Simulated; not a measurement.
Functionals compared on a constructed model of the (0001) surface of hcp Co, ferromagnetic, a pseudomorphic layer of In in the host's stacking (hypothetical: one In per surface Co squeezes the layer to a spacing of 2.49 Å, far below that in indium metal; bottom of the slab: a bare face, its two planes held), in the program (plane waves, PAW). The structure was relaxed with PBE; the other rows are single points on it. Cutoff 420 eV.

Set-up: 7 atoms, 12.5 Å thick at the start with caps and adatoms (thin: gaps and levels are the slab's own); mesh 17x17x1; 0.1 eV smearing; dipole correction on; 2 atoms held, the rest relaxed; held to the start's symmetry, so lower structures may exist; spin-polarised, ending with about 9.8 μB a cell; orders that need a larger cell were not tried, no spin-orbit, no U. In PBE it is, or lies within 0.01 eV a 1x1 cell of, the lowest of the 2 structures of its composition computed so far; subsurface sites and larger cells were not tried. These notes are the PBE run's.

```tsv
functional	work function of the top face (eV)	magnetic moment of the cell (μB)	rough cost of the single point
PBE	3.04	9.78	–
RPBE	___	9.86	roughly 2.1 core-minutes
```

Problem. Fill in the missing entries.

Solution. 
- RPBE, work function of the top face (eV): 2.90

The program is a quantum-chemistry and plane-wave code.
